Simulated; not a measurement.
A geometry from early in the relaxation of HF on the (0001) surface of corundum (every outer O closed by H; a constructed slab, bottom: 3 O), one in a cell of 20 Å², started at the site 'top H'.

Host crystal: corundum, with a band gap (PBE, scalar-relativistic without spin-orbit coupling).

```
CELL_PARAMETERS angstrom
      4.80875     0.00000     0.00000
     -2.40438     4.16450     0.00000
      0.00000     0.00000    27.50000
ATOMIC_POSITIONS crystal
  O  0.63792 0.69008 0.38032
  O  0.31159 0.99196 0.38252
  O  0.01103 0.35469 0.38101
  Al 0.98036 0.00547 0.41408
  Al 0.32124 0.67504 0.42584
  O  0.29365 0.31521 0.46001
  O  0.98823 0.69919 0.45990
  O  0.67818 0.00827 0.45982
  Al 0.65369 0.34209 0.49018
  Al 0.98732 0.00771 0.50971
  O  0.96339 0.34156 0.54003
  O  0.65300 0.64772 0.53979
  O  0.34495 0.03203 0.54015
  Al 0.32085 0.67482 0.57405
  Al 0.64971 0.33376 0.58583
  O  0.62257 0.99140 0.61963
  O  0.33127 0.36479 0.61886
  O  0.99433 0.66530 0.61736
  H  0.64433 0.48945 0.37930
  H  0.27977 0.91184 0.34963
  H  0.13053 0.38729 0.35117
  H  0.82960 0.99780 0.62063
  H  0.41827 0.48460 0.64868
  H  0.04268 0.63380 0.65026
  F  0.04268 0.63380 0.71863
  H  0.22983 0.63380 0.71135
```

Model: 26-atom slab, 8.3 Å thick at the start with caps and adatoms under the adsorbate (thin: gaps and levels are the slab's own), 5x5x1 mesh, Fermi-Dirac 0.01 eV, dipole correction, one frame; no symmetry held; no spin, no spin-orbit, no U.

Task: Which of the free atoms feel forces over three tenths of the largest with PBE with D3(BJ) dispersion, and what are they? Held atoms (counted from 1): 1, 2, 3, 4, 5, 6, 7, 8, 19, 20, 21.

Result: 

| atom | Fx (eV/Å) | Fy | Fz |
|---|---|---|---|
| H26 | 0.82 | 0.12 | 0.08 |
| F25 | -0.66 | -0.05 | 0.25 |
| O18 | 0.07 | -0.05 | -0.40 |
| H24 | -0.32 | 0.02 | -0.04 |
